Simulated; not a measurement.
Consider the energy of the reaction between neutral defects in GaAs (zinc blende, F-43m). Reaction: cell B + 1/2 H2 (gas) → cell A. Negative: the products are lower in energy.

Cell A: a supercell of 64 sites of GaAs (zinc blende, F-43m) with N on an As site (1 H at 1.04 Å and 3 Ga at 2.09 Å); H off the lattice sites (1 N at 1.04 Å); the closest two of these centres are 1.0 Å apart; an odd number of electrons; spin state with PBE: no moments, k-point mesh 2×2×2.
```xyz
65
Lattice="11.4928 0.0000 0.0000 0.0000 11.4928 0.0000 0.0000 0.0000 11.4928" Properties=species:S:1:pos:R:3 pbc="T T T"
Ga    11.4753    11.4753    11.4659
Ga    11.4303     2.8410     2.8106
Ga     2.8410    11.4303     2.8106
Ga     2.8548     2.8548    11.4633
As     1.4193     1.4193     1.4082
As     1.3716     4.3217     4.2448
As     4.3217     1.3716     4.2448
As     4.2991     4.2991     1.4080
Ga    11.4303    11.4303     5.7142
Ga    -0.0121     2.9013     8.6092
Ga     2.9013    -0.0121     8.6092
Ga     2.5392     2.5392     5.4124
As     1.3716     1.3716     7.1949
As     1.5169     4.3139     9.9719
As     4.3139     1.5169     9.9719
N      4.5592     4.5592     7.4324
Ga     0.0383     5.7271    11.4516
Ga    11.4753     8.5927     2.8557
Ga     2.9013     5.7360     2.8611
Ga     2.8557     8.5884    11.4616
As     1.4406     7.1607     1.4317
As     1.4193    10.0278     4.2925
As     4.3139     7.0987     4.3901
As     4.3148    10.0191     1.3995
Ga    -0.0121     5.7360     5.7745
Ga     0.0383     8.5784     8.6003
Ga     3.1334     5.6411     8.5143
Ga     2.8548     8.5900     5.7281
As     1.5169     7.0987     7.1871
As     1.4406    10.0514    10.0339
As     4.3444     7.1718    10.0450
As     4.2991    10.0276     7.1723
Ga     5.7271     0.0383    11.4516
Ga     5.7360     2.9013     2.8611
Ga     8.5927    11.4753     2.8557
Ga     8.5884     2.8557    11.4616
As     7.1607     1.4406     1.4317
As     7.0987     4.3139     4.3901
As    10.0278     1.4193     4.2925
As    10.0191     4.3148     1.3995
Ga     5.7360    -0.0121     5.7745
Ga     5.6411     3.1334     8.5143
Ga     8.5784     0.0383     8.6003
Ga     8.5900     2.8548     5.7281
As     7.0987     1.5169     7.1871
As     7.1718     4.3444    10.0450
As    10.0514     1.4406    10.0339
As    10.0276     4.2991     7.1723
Ga     5.7619     5.7619     0.0198
Ga     5.7271     8.5784     2.9116
Ga     8.5784     5.7271     2.9116
Ga     8.6181     8.6181    11.4914
As     7.1870     7.1870     1.4595
As     7.1607    10.0514     4.3138
As    10.0514     7.1607     4.3138
As    10.0491    10.0491     1.4295
Ga     5.6411     5.6411     6.0066
Ga     5.7619     8.6395     8.6351
Ga     8.6395     5.7619     8.6351
Ga     8.5884     8.5884     5.7290
As     7.1718     7.1718     7.2177
As     7.1870    10.0792    10.0603
As    10.0792     7.1870    10.0603
As    10.0191    10.0191     7.1880
H      3.9607     3.9607     6.8339
```

Cell B: a supercell of 64 sites of GaAs (zinc blende, F-43m) with N on an As site (4 Ga at 2.10 Å); spin state with PBE: run without spin, k-point mesh 2×2×2.
```yaml
crystal:
  lattice:
    - [11.49285, 0.00000, 0.00000]
    - [0.00000, 11.49285, 0.00000]
    - [0.00000, 0.00000, 11.49285]
  atoms:
    - { symbol: Ga, position: [0.00001, 0.00001, 0.99999] }
    - { symbol: Ga, position: [0.00282, 0.25036, 0.25282] }
    - { symbol: Ga, position: [0.25036, 0.00282, 0.25282] }
    - { symbol: Ga, position: [0.25001, 0.25001, 0.99896] }
    - { symbol: As, position: [0.12550, 0.12550, 0.12513] }
    - { symbol: As, position: [0.13118, 0.37494, 0.38118] }
    - { symbol: As, position: [0.37494, 0.13118, 0.38118] }
    - { symbol: As, position: [0.37500, 0.37500, 0.12500] }
    - { symbol: Ga, position: [0.00282, 0.00282, 0.50036] }
    - { symbol: Ga, position: [0.00104, 0.25001, 0.74999] }
    - { symbol: Ga, position: [0.25001, 0.00104, 0.74999] }
    - { symbol: Ga, position: [0.26928, 0.26928, 0.51928] }
    - { symbol: As, position: [0.13118, 0.13118, 0.62494] }
    - { symbol: As, position: [0.13118, 0.37506, 0.86882] }
    - { symbol: As, position: [0.37506, 0.13118, 0.86882] }
    - { symbol: N, position: [0.37500, 0.37500, 0.62500] }
    - { symbol: Ga, position: [0.00282, 0.49964, 0.99718] }
    - { symbol: Ga, position: [0.00001, 0.74999, 0.25001] }
    - { symbol: Ga, position: [0.25001, 0.49999, 0.25104] }
    - { symbol: Ga, position: [0.25036, 0.74718, 0.99718] }
    - { symbol: As, position: [0.12550, 0.62450, 0.12487] }
    - { symbol: As, position: [0.12550, 0.87513, 0.37550] }
    - { symbol: As, position: [0.37506, 0.61882, 0.38118] }
    - { symbol: As, position: [0.37500, 0.87500, 0.12500] }
    - { symbol: Ga, position: [0.00104, 0.49999, 0.50001] }
    - { symbol: Ga, position: [0.00282, 0.74718, 0.74964] }
    - { symbol: Ga, position: [0.26928, 0.48072, 0.73072] }
    - { symbol: Ga, position: [0.25001, 0.74896, 0.50001] }
    - { symbol: As, position: [0.13118, 0.61882, 0.62506] }
    - { symbol: As, position: [0.12550, 0.87487, 0.87450] }
    - { symbol: As, position: [0.37494, 0.61882, 0.86882] }
    - { symbol: As, position: [0.37500, 0.87500, 0.62500] }
    - { symbol: Ga, position: [0.49964, 0.00282, 0.99718] }
    - { symbol: Ga, position: [0.49999, 0.25001, 0.25104] }
    - { symbol: Ga, position: [0.74999, 0.00001, 0.25001] }
    - { symbol: Ga, position: [0.74718, 0.25036, 0.99718] }
    - { symbol: As, position: [0.62450, 0.12550, 0.12487] }
    - { symbol: As, position: [0.61882, 0.37506, 0.38118] }
    - { symbol: As, position: [0.87513, 0.12550, 0.37550] }
    - { symbol: As, position: [0.87500, 0.37500, 0.12500] }
    - { symbol: Ga, position: [0.49999, 0.00104, 0.50001] }
    - { symbol: Ga, position: [0.48072, 0.26928, 0.73072] }
    - { symbol: Ga, position: [0.74718, 0.00282, 0.74964] }
    - { symbol: Ga, position: [0.74896, 0.25001, 0.50001] }
    - { symbol: As, position: [0.61882, 0.13118, 0.62506] }
    - { symbol: As, position: [0.61882, 0.37494, 0.86882] }
    - { symbol: As, position: [0.87487, 0.12550, 0.87450] }
    - { symbol: As, position: [0.87500, 0.37500, 0.62500] }
    - { symbol: Ga, position: [0.49999, 0.49999, 0.99896] }
    - { symbol: Ga, position: [0.49964, 0.74718, 0.25282] }
    - { symbol: Ga, position: [0.74718, 0.49964, 0.25282] }
    - { symbol: Ga, position: [0.74999, 0.74999, 0.99999] }
    - { symbol: As, position: [0.62450, 0.62450, 0.12513] }
    - { symbol: As, position: [0.62450, 0.87487, 0.37550] }
    - { symbol: As, position: [0.87487, 0.62450, 0.37550] }
    - { symbol: As, position: [0.87500, 0.87500, 0.12500] }
    - { symbol: Ga, position: [0.48072, 0.48072, 0.51928] }
    - { symbol: Ga, position: [0.49999, 0.74896, 0.74999] }
    - { symbol: Ga, position: [0.74896, 0.49999, 0.74999] }
    - { symbol: Ga, position: [0.74718, 0.74718, 0.50036] }
    - { symbol: As, position: [0.61882, 0.61882, 0.62494] }
    - { symbol: As, position: [0.62450, 0.87513, 0.87450] }
    - { symbol: As, position: [0.87513, 0.62450, 0.87450] }
    - { symbol: As, position: [0.87500, 0.87500, 0.62500] }
```

Reference: an isolated H2 molecule (singlet) in a box of 11 × 11 × 13 Å.

Computed with an electronic-structure code (plane waves, PAW), the program's default PAW set, cutoff 420 eV, 500 eV for r2SCAN. The structures are at rest with PBE, within the held lattices; other levels are single points on them. Neutral cells; Fermi-Dirac smearing of at most 0.05 eV in the solids, energies taken to zero width. The lattices are those relaxed with PBE, so at other levels the solids can be strained, which adds to the spread. Larger cells are relaxed from a start prepared with the learned potential CHGNet till forces fall under 0.03 eV/Å, which some starts already meet. A dispersion term (D3(BJ), or D4 for r2SCAN) was computed beside these levels and is taken off wherever the name lacks it. The PAW files were made for PBE and serve at the other functionals too. Space groups of crystals are read within 0.01 Å. No zero-point or thermal terms. The structures are the rest points that the relaxations reached, not proven lowest. No correction for cell size or band filling: the odd electron of cell A, which leaves no moment, most likely sits in the conduction band, where a cell this small and a mesh this coarse can raise the energy markedly above that of a dilute defect. Cell A has symmetry R3m within 0.02 Å and got no random move, so less symmetric positions, which may lie lower, weren't tried. Cell B has symmetry P-43m within 0.02 Å and got no random move, so less symmetric positions, which may lie lower, weren't tried.

### Question
Estimate the value that r2SCAN returns for this input.

### Answer
-0.06 eV, for cell B + 1/2 H2 (gas) → cell A.

### Question
How does the value move with the functional?

### Answer
| Functional | value (eV) | less r2SCAN |
|---|---|---|
| PBE | -0.03 | 0.03 |

The levels shown span only 0.03 eV, too little to tell them apart.

The program is a quantum-chemistry and plane-wave code.
